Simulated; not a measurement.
Terminations of the (111) face of litharge SnO against the chemical potential of O. Δμ(O) runs from -2.63 eV (Sn-rich) to 0 (O-rich), a span set by the bulk's formation energy; reservoirs: ½ O2(g), beta tin. Values are surface energies in J/m², without vibrational terms. Labels give the top and bottom planes; other terminations than these are not in the comparison.

Computed with PBE with D3(BJ) dispersion (plane waves to 420 eV, PAW).

```csv
Δμ(O) (eV),Sn / Sn (stoichiometric),Sn / Sn (excess 2 Sn)
-2.63,0.70,1.13
-2.11,0.70,1.41
-1.58,0.70,1.70
-1.05,0.70,1.98
-0.53,0.70,2.27
0.00,0.70,2.55
```
